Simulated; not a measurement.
A structure of MgS 10H (hccccchhch) (a stacking that need not occur in nature) off equilibrium:

```yaml
crystal:
  lattice:
    - [4.02926, 0.00000, 0.00000]
    - [-2.01463, 3.48944, 0.00000]
    - [0.00000, 0.00000, 32.89876]
  atoms:
    - { symbol: Mg, position: [0.00000, 0.00000, 0.00000] }
    - { symbol: S, position: [0.00000, 0.00000, 0.07500] }
    - { symbol: Mg, position: [0.66667, 0.33333, 0.10000] }
    - { symbol: S, position: [0.66667, 0.33333, 0.17500] }
    - { symbol: Mg, position: [0.33333, 0.66667, 0.20000] }
    - { symbol: S, position: [0.33333, 0.66667, 0.27500] }
    - { symbol: Mg, position: [0.00000, 0.00000, 0.30000] }
    - { symbol: S, position: [0.00000, 0.00000, 0.37500] }
    - { symbol: Mg, position: [0.66667, 0.33333, 0.40000] }
    - { symbol: S, position: [0.66667, 0.33333, 0.47500] }
    - { symbol: Mg, position: [0.33333, 0.66667, 0.50000] }
    - { symbol: S, position: [0.33333, 0.66667, 0.57500] }
    - { symbol: Mg, position: [0.00000, 0.00000, 0.60000] }
    - { symbol: S, position: [0.00000, 0.00000, 0.67500] }
    - { symbol: Mg, position: [0.33333, 0.66667, 0.70000] }
    - { symbol: S, position: [0.33333, 0.66667, 0.77500] }
    - { symbol: Mg, position: [0.00000, 0.00000, 0.80000] }
    - { symbol: S, position: [0.00000, 0.00000, 0.87500] }
    - { symbol: Mg, position: [0.66667, 0.33333, 0.90000] }
    - { symbol: S, position: [0.66667, 0.33333, 0.97500] }
```

Computed with PBE (plane waves to 420 eV, PAW). Spin–orbit coupling is left out. Its k-point mesh 9×9×2, Fermi–Dirac width 0.01 eV.

**Question.** What forces act on the atoms (eV/Å, in the order given), and what is the pressure?

**Answer.** 
```tsv
atom	Fx	Fy	Fz
Mg1	0.000	0.000	-0.032
S2	0.000	0.000	0.032
Mg3	0.000	0.000	-0.068
S4	0.000	0.000	0.017
Mg5	0.000	0.000	-0.017
S6	0.000	0.000	0.017
Mg7	0.000	0.000	-0.017
S8	0.000	0.000	0.017
Mg9	0.000	0.000	-0.017
S10	0.000	0.000	0.018
Mg11	0.000	0.000	-0.017
S12	0.000	0.000	0.017
Mg13	0.000	0.000	0.019
S14	0.000	0.000	0.032
Mg15	0.000	0.000	-0.032
S16	0.000	0.000	0.032
Mg17	0.000	0.000	-0.068
S18	0.000	0.000	0.017
Mg19	0.000	0.000	0.019
S20	0.000	0.000	0.032
```

Pressure: -0.03 GPa.
